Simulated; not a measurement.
Start from PbI2 in the CdI2 type structure (space group P-3m1, No. 164; a = 4.5593 Å, c = 6.9727 Å).

(Cell as relaxed with PBE-D3(BJ).)

Levels (PAW, earlier PAW set): PBE-D3(BJ) (420 eV, scalar-relativistic without spin-orbit coupling); r2SCAN+rVV10 (500 eV, no spin-orbit coupling).

Each level relaxes its own structure.

| base | PBE-D3(BJ) | r2SCAN+rVV10 |
|---|---|---|
| volume per atom | 41.84 Å³ | 42.36 Å³ |
| lattice parameter a | 8.616 bohr | 8.618 bohr |
| band gap | 2.19 eV | 2.59 eV |

Modification: a free-standing slab of 2 layers (6 atoms, 3 a layer) is cut normal to the stacking axis, with 15 Å of vacuum and the in-plane cell relaxed.

| quantity | PBE-D3(BJ) | r2SCAN+rVV10 |
|---|---|---|
| band gap | 2.45 eV | (withheld) |
| excess energy per area of both faces (slab less bulk energy over the cell's area: twice a surface energy) | 0.21 J/m² | (withheld) |
| thickness between the outermost nuclei | 10.79 Å | (withheld) |
| shift of the gap caused by the change | +0.26 eV | (withheld) |

**Question.** Given the PBE-D3(BJ) results, estimate those of r2SCAN+rVV10.

**Answer.** 
- band gap, r2SCAN+rVV10: 2.82 eV
- excess energy per area of both faces (slab less bulk energy over the cell's area: twice a surface energy), r2SCAN+rVV10: 0.19 J/m²
- thickness between the outermost nuclei, r2SCAN+rVV10: 10.82 Å
- shift of the gap caused by the change, r2SCAN+rVV10: +0.24 eV

PBE-D3(BJ)'s band gap lies 0.376 eV below r2SCAN+rVV10's; PBE-D3(BJ)'s excess energy per area of both faces lies 0.02 J/m² above r2SCAN+rVV10's; PBE-D3(BJ)'s thickness between the outermost nuclei lies 0.024 Å below r2SCAN+rVV10's; PBE-D3(BJ)'s shift of the gap caused by the change lies 0.02 eV above r2SCAN+rVV10's. Neither level is exact; r2SCAN+rVV10 is the comparison here, not a measurement.

The excess energy carries the mismatch between the slab's and the bulk's meshes. With I and Pb present, leaving out spin-orbit coupling can change the band edges. No phonon test of stability was made.
